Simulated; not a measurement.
The reference is Au in the fcc (Cu type) structure (space group Fm-3m, No. 225).

```
Au
1.0
    0.00000     2.07859     2.07859
    2.07859     0.00000     2.07859
    2.07859     2.07859     0.00000
Au
1
Direct
  0.00000   0.00000   0.00000
```

Cartesian axes are those of the cell as printed.

Level of theory: DFT with PBE, PAW potentials and a 420 eV plane-wave cutoff, spin-orbit coupling left out.

Free-standing slabs (1 atom(s) a layer) normal to [111] with 15 Å of vacuum; in-plane cell held at bulk.

One change was made to it. Results:

```tsv
quantity	base	after
excess energy per area of both faces (slab less bulk energy over the cell's area: twice a surface energy) (uncertain by up to 0.04 J/m²)	–	1.40 J/m²
band gap	zero	zero
shortest interatomic distance	2.940 Å	2.940 Å
```

Problem. Which change produced these results?
(A) 4 layers
(B) 2 layers
(C) 6 layers

Solution. B, 2 layers. For comparison, the shortest interatomic distance in the other runs: 4 layers gives 2.926 Å; 6 layers gives 2.927 Å.

The excess energy carries the mismatch between the slab's and the bulk's meshes. Stability against distortions was not tested.
